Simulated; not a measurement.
Consider the following.

End structure of a constructed model of the (100) surface of alpha tin, top plane replaced by bridging Te, 1x1 (bottom of the slab: dihydride, held):

```
CELL_PARAMETERS angstrom
      4.70718     0.00000     0.00000
      0.00000     4.70718     0.00000
      0.00000     0.00000    29.00000
ATOMIC_POSITIONS crystal
  Sn 0.50000 0.00000 0.32048
  Sn 0.50000 0.50000 0.37787
  Sn 0.00000 0.50000 0.43487
  Sn 0.00000 0.00000 0.49180
  Sn 0.50000 0.00000 0.54960
  Sn 0.50000 0.50000 0.60619
  Sn 0.00000 0.50000 0.66401
  Te 0.00000 0.00000 0.72037
  H  0.78724 0.00000 0.28163
  H  0.21276 0.00000 0.28163
```

Slab: 10 atoms, 12.7 Å thick at the start with caps and adatoms (thin: gaps and levels are the slab's own); k 6x6x1, smearing 0.025 eV, dipole-corrected; single point; on the structure that PBE left under its start's symmetry; no spin (in PBE a spin-polarised start ends no clearly lower), no spin-orbit, no U. The slab shows no gap on its mesh. It is one candidate, not shown to be the stable structure of the face.

What is the computed work function of the top face (r2SCAN, at the PBE geometry)?

5.03 eV
